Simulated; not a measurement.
Structures of equal composition on the (110) surface of bcc Ta: a layer of Sc in place of the second plane; a layer of Sc in place of the third plane. The slabs share one bottom face, and each structure is named by its start. These are constructed structures in small cells; real faces may alloy, dewet or reconstruct in larger ones, and not all known structures of the face are among them. Slabs of 6 atomic planes, the Sc layer included, Fermi-Dirac smearing of 0.1 eV. Bottom of the slabs: a bare face, its two planes held. Relaxed from the named starts with such symmetry as they have, on meshes of like density; energies extrapolated to zero smearing; no spin-orbit coupling, no U. Spin-polarised runs, if any, are marked in brackets, and their order is one that fits the cell; the others ran without spin.

Method: PBE (plane waves to 420 eV, PAW).

Problem. Order them by energy per 1x1 cell (lowest first) at the level PBE.

Solution. a layer of Sc in place of the third plane (0.000 eV), a layer of Sc in place of the second plane (0.078 eV)
